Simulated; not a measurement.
# What strain tensor (xx, yy, zz, yz, xz, xy) = (+0.57, −0.59, −1.46, −0.62, −0.98, +0.79) % does to IrO2

Start from IrO₂ in the rutile structure (space group P4_2/mnm, No. 136; a = 4.4876 Å, c = 3.1617 Å). Axes: x, y, z lie along a, b, c of the conventional cell.

Modification: the symmetric strain tensor [0.0057 0.0079 -0.0097; 0.0079 -0.0059 -0.0062; -0.0097 -0.0062 -0.0146]; the atoms relax in the strained cell.

Method: r2SCAN, PAW, cutoff 500 eV, no spin-orbit coupling, earlier PAW set. Settings: 11×11×15 k-points, 0.05 eV Fermi–Dirac smearing.

- Volume per atom = 10.45 Å³ (base 10.61 Å³)
- Shortest interatomic distance = 1.936 Å (base 1.958 Å)
- Energy relative to the base (free energy F) = +9.0 meV/atom
- Pressure (mean of the normal stresses, compression positive) = 5.7 GPa (base 0.0 GPa)
- Band gap = zero (base zero)
- Stress (xx, yy, zz, yz, xz, xy; compression positive) = (3.1, 3.8, 10.1, 1.4, 2.2, -3.8) GPa (rough)

Final structure:

```
IrO2
1.0
    4.51321     0.03545    -0.04375
    0.03545     4.46116    -0.02782
   -0.03083    -0.01960     3.11553
Ir O
2 4
Direct
  0.00000   0.00000   0.00000
  0.50000   0.50000   0.50000
  0.30800   0.30619   0.99407
  0.80845   0.19332   0.49871
  0.19155   0.80668   0.50129
  0.69200   0.69381   0.00593
```

Without a gap, meshes like the base's 11×11×15 leave anisotropic stresses uncertain by several tenths of a GPa, and small strain energies with them. Whether these cells are dynamically stable was not tested. No Hubbard U is applied, and correlation can decide whether such a compound is a metal. The final runs are not spin-polarised.
